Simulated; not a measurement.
Carrier properties of GaP under load (space group R3m)

Input:

```
GaP
1.0
    0.02696     2.74031     2.74031
    2.74031     0.02696     2.74031
    2.74031     2.74031     0.02696
Ga P
1 1
Direct
  0.00067   0.00067   0.00067
  0.24933   0.24933   0.24933
```

Computed with PBEsol with spin-orbit coupling, rigid bands (plane waves, PAW). Condition of this run: uniaxial stress along [111] of -2 GPa (compression positive) (the target of the relaxation). Geometry: cell and atoms relaxed with PBEsol, then loaded as said.

| Quantity | Result |
|---|---|
| band gap | 1.39 eV |
| electron conductivity mass (300 K, dilute) | 0.35 mₑ |
| hole conductivity mass (300 K, dilute) | 0.44 mₑ |
| effective density of states N_c (300 K) | 4.7e19 cm⁻³ |
| effective density of states N_v (300 K) | 1.2e19 cm⁻³ |
| density-of-states mass, electrons | 1.53 mₑ |
| density-of-states mass, holes | 0.63 mₑ |
| Seebeck coefficient, n-type 1e19 cm⁻³, 300 K | -350 μV/K |
| highest n-type power factor at 300 K for τ = 10 fs (along a cube axis, not the stress axis [111]; densities from 1e16 to 1e21 cm⁻³ tried, whether or not they can be reached) | 24 μW/(cm·K²) at 3e20 cm⁻³ |
| Seebeck coefficient, p-type 1e19 cm⁻³, 300 K | 292 μV/K |
| highest p-type power factor at 300 K for τ = 10 fs (along a cube axis, not the stress axis [111]; densities from 1e16 to 1e21 cm⁻³ tried, whether or not they can be reached) | 13.1 μW/(cm·K²) at 3e20 cm⁻³ |

Rigid bands; masses and Seebeck coefficients take one relaxation time τ for all states and one kind of carrier; polarons and phonon drag are left out.
